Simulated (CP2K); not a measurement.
# Several settings converged on PbI2 (P3m1, 6 atoms in the cell)

```
CELL_PARAMETERS angstrom
      4.64093     0.00000     0.00000
     -2.32046     4.01916     0.00000
      0.00000     0.00000    14.62399
ATOMIC_POSITIONS crystal
  Pb 0.66667 0.33333 0.50352
  Pb 0.33333 0.66667 0.00010
  I  0.66667 0.33333 0.87135
  I  0.33333 0.66667 0.37135
  I  0.00000 0.00000 0.12855
  I  0.00000 0.00000 0.62855
```

Base method: LDA (Pade form), GPW, DZVP-MOLOPT-SR-GTH basis, GTH-PADE potentials (GTH_POTENTIALS) in CP2K.

Base settings: CUTOFF = 400 Ry; REL_CUTOFF = 60 Ry; SMEAR/METHOD = FERMI_DIRAC; ELECTRONIC_TEMPERATURE = 232.09 K; KPOINTS/SCHEME = MONKHORST-PACK 2 2 1; GAMMA_CENTERED = T; XC_FUNCTIONAL = PADE; Pb/BASIS_SET = DZVP-MOLOPT-SR-GTH-q4; Pb/POTENTIAL = GTH-PADE-q4; I/BASIS_SET = DZVP-MOLOPT-SR-GTH-q7.

**The setting basis**

Level: DFT LDA (Pade form), GPW, TZV2P-MOLOPT-SR-GTH basis, GTH-PADE potentials (GTH_POTENTIALS).

Moved along: ADDED_MOS, Pb/BASIS_SET, I/BASIS_SET.

The second cell is the first with its lattice scaled by 0.98.

The mesh stays at the base's, so the ladder's end is converged at best in this setting alone.

The sets are ordered by size and need not be nested.

Only quantities that move along the ladder and can be compared are tabulated; the gap is left out on so coarse a mesh.

```tsv
basis (functions)	free energy less the last step's (meV/atom)	energy of the compressed cell less the first (meV/atom)	pressure (GPa)	largest difference of a force vector from the last step's (eV/Å)
SZV-MOLOPT-SR-GTH-q4; SZV-MOLOPT-SR-GTH-q7 (24)	572.61	17.49	0.12	0.369
DZVP-MOLOPT-SR-GTH-q4; DZVP-MOLOPT-SR-GTH-q7 (78)	35.62	-20.83	-1.90	0.028
TZVP-MOLOPT-SR-GTH-q4; TZVP-MOLOPT-SR-GTH-q7 (102)	23.65	-19.10	-1.79	0.012
TZV2P-MOLOPT-SR-GTH-q4; TZV2P-MOLOPT-SR-GTH-q7 (132)	0.00	-19.90	-1.83	0.000
```

Coarsest basis (functions) that holds the forces within 0.02 eV/Å: not settled: the last two steps still differ by 0.012 eV/Å, over half the tolerance, so the ladder does not show it.

Coarsest basis (functions) that holds the free energy within 5 meV/atom: not settled: the last two steps still differ by 24 meV/atom, over half the tolerance, so the ladder does not show it.

Coarsest basis (functions) that holds the pressure within 1 GPa of the last step, with all finer ones: DZVP-MOLOPT-SR-GTH-q4; DZVP-MOLOPT-SR-GTH-q7 (78); the step before is off by 1.9 GPa.

**The setting rel cutoff**

The second cell is the first with its lattice scaled by 0.98.

The mesh stays at the base's, so the ladder's end is converged at best in this setting alone.

Only quantities that move along the ladder and can be compared are tabulated; the gap is left out on so coarse a mesh.

| REL_CUTOFF | free energy less the last step's (meV/atom) | energy of the compressed cell less the first (meV/atom) | pressure (GPa) | largest difference of a force vector from the last step's (eV/Å) |
|---|---|---|---|---|
| 10 Ry | 10.78 | -18.23 | -1.64 | 0.479 |
| 20 Ry | -0.68 | -20.62 | -1.89 | 0.004 |
| 30 Ry | -0.05 | -20.81 | -1.90 | 0.000 |
| 100 Ry | 0.00 | -20.83 | -1.90 | 0.000 |

Coarsest REL_CUTOFF that holds the free energy within 1 meV/atom of the last step, with all finer ones: 20 Ry; the step before is off by 11 meV/atom.

Coarsest REL_CUTOFF that holds the energy of the compressed cell less the first within 2 meV/atom of the last step, with all finer ones: 20 Ry; the step before is off by 2.6 meV/atom.

Coarsest REL_CUTOFF that holds the forces within 0.02 eV/Å of the last step, with all finer ones: 20 Ry; the step before is off by 0.48 eV/Å.

On the base run: the starting cell comes from a database of computed structures (which also holds hypothetical and non-ambient phases and stackings), without a prior relaxation at this level. Its lattice was rescaled by up to half a per cent. One atom was moved a little off its site on purpose. Values carry the incompleteness of an atom-centred basis.

Left out of this page: 3 runs of the series outside the window shown, repeating another row's setting, or not comparable.
